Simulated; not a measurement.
The reference is Sr in the fcc (Cu type) structure (space group Fm-3m, No. 225; a = 6.029 Å). Axes: x, y, z lie along the cube axes.

The values are results of Kohn–Sham DFT with the PBE functional, run with PAW and 420 eV plane waves, no spin-orbit coupling, not measurements.

Strains are applied to the cell and any free atomic positions relax.

One change was made to it. Results:

```json
[
 {"quantity": "energy relative to the base (free energy F)", "base": "0 meV/atom", "after": "+0.5 meV/atom"},
 {"quantity": "pressure (mean of the normal stresses, compression positive)", "base": "0.0 GPa", "after": "-0.2 GPa"}
]
```

Which of these changes matches the shifts?
A) uniaxial strain ε_zz = +1.50 %
B) uniaxial strain ε_zz = −3.00 %
C) uniaxial strain ε_zz = +3.00 %

A, uniaxial strain ε_zz = +1.50 %. For comparison, the energy relative to the base in the other runs: uniaxial strain ε_zz = −3.00 % gives +2.3 meV/atom; uniaxial strain ε_zz = +3.00 % gives +2.2 meV/atom.

No phonon test of stability was made.
